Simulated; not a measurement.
Consider a periodic stack without vacuum, hcp Y (0 0 1) on tetragonal PbTiO3 (1 0 1) (film strained to the substrate, started from cuts of the bulks and a machine-learned relaxation; slabs Pb5Ti5O15 and Y8, both on their formulas): substrate slab Pb5Ti5O15, film Y8, surface cells [[0, 1], [-1, 0]] and [[-1, 1], [-1, -1]], film strained by -3.2 and +5.0 %, outermost planes O/PbTi and Y/Y as cut, which need not be the usual terminations. Its start:

```
CELL_PARAMETERS angstrom
      6.11473     0.00528    -0.54287
      0.00058     3.83878     0.08735
     -1.90802     1.26827    27.97277
ATOMIC_POSITIONS crystal
  Pb 0.39672 0.02683 0.11638
  Ti 0.89573 0.52286 0.12102
  O  0.82550 0.58835 0.99196
  O  0.12110 0.53769 0.08573
  O  0.31115 0.09366 0.98120
  Pb 0.26150 0.96581 0.23208
  Ti 0.78909 0.46432 0.23660
  O  0.53928 0.48344 0.19842
  O  0.99496 0.49083 0.18390
  O  0.81782 0.03015 0.10280
  Pb 0.92088 0.91343 0.34027
  Ti 0.45747 0.41331 0.33934
  O  0.22722 0.43674 0.29206
  O  0.70847 0.43316 0.29948
  O  0.88090 0.96057 0.24456
  Pb 0.54755 0.86281 0.44105
  Ti 0.10138 0.35990 0.44709
  O  0.86229 0.38145 0.40309
  O  0.34302 0.38369 0.39886
  O  0.52939 0.90929 0.34737
  Pb 0.84697 0.77403 0.61997
  Ti 0.76146 0.31265 0.54241
  O  0.50458 0.32994 0.50758
  O  0.96581 0.33139 0.50470
  O  0.16920 0.85807 0.45051
  Y  0.92286 0.22984 0.70787
  Y  0.38921 0.74664 0.67316
  Y  0.46533 0.19202 0.78349
  Y  0.98714 0.67856 0.81082
  Y  0.28204 0.13183 0.90358
  Y  0.75666 0.63019 0.91228
  Y  0.67861 0.07290 0.02370
  Y  0.20509 0.57745 0.01385
```

The start was prepared with a machine-learned potential and 18 earlier steps of this relaxation, and the result is one local minimum, with the in-plane cell held and forces under 0.04 eV/Å; the film can end far from its bulk form. The in-plane cell follows PBE's tetragonal PbTiO3, which is stretched along c far more than the real crystal, so the strains and the interface belong to that elongated substrate.

All values below come from PBE (plane waves to 420 eV, PAW). Spin–orbit coupling is left out; the runs are not spin-polarised. Its k-point mesh 5×8×1, Fermi–Dirac width 0.05 eV.

Question: Predict the relaxed interface.

Answer: period: 27.27 Å
heights between the nearest atoms of the two slabs at the two interfaces (negative where the slabs overlap in height): 1.52 and -1.36 Å
O–Y contacts across the interfaces within 1.22 times the sum of covalent radii: 12, mean 2.31 Å
Pb–Y contacts across the interfaces within 1.22 times the sum of covalent radii: 7, mean 3.28 Å
Ti–Y contacts across the interfaces within 1.22 times the sum of covalent radii: 3, mean 3.70 Å
